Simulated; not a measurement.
**(Zn,Sn)N: SnZnN2**

A 16-atom cell of (Zn,Sn)N started in the wurtzite structure, site fractions Zn 0.500, Sn 0.500, short-range order -0.17 in the first shell of the mixed sites (0 is random, a negative value favours unlike neighbours), space group P1 at the end.

The numbers are results of PBE (plane waves to 420 eV, PAW), not measurements. Scalar-relativistic, without spin–orbit coupling. Its k-point mesh 3×4×4, Fermi–Dirac width 0.01 eV.

- volume per atom = 13.97 Å³
- N–Zn bonds = 2.074 Å on average, from 2.003 to 2.169 (16)
- N–Sn bonds = 2.101 Å on average, from 2.040 to 2.166 (16)
- PBE leaves no ordinary band gap: at Γ the delocalised conduction-type state with strong Sn weight falls below the top of the N-dominated valence states and is filled. The 0.08 eV between the highest filled and lowest empty levels on the mesh only separates two N-dominated levels at Γ

```
CELL_PARAMETERS angstrom
      6.83428     0.00735    -0.00276
      0.00637     5.90263    -0.00180
     -0.00223    -0.00168     5.54265
ATOMIC_POSITIONS crystal
  Zn 0.00717 0.32757 0.98950
  Zn 0.48970 0.34003 0.99390
  Zn 0.25576 0.83567 0.99453
  Sn 0.74004 0.82705 0.98918
  Sn 0.25772 0.16222 0.51251
  Sn 0.74542 0.17477 0.50556
  Zn 0.49439 0.66222 0.51003
  Sn 0.00895 0.67067 0.50526
  N  0.00183 0.33512 0.37254
  N  0.49941 0.33557 0.37012
  N  0.25384 0.83258 0.37055
  N  0.75205 0.83467 0.37543
  N  0.24997 0.16583 0.88257
  N  0.74968 0.16826 0.88126
  N  0.49449 0.66335 0.87414
  N  0.99958 0.66443 0.88091
```
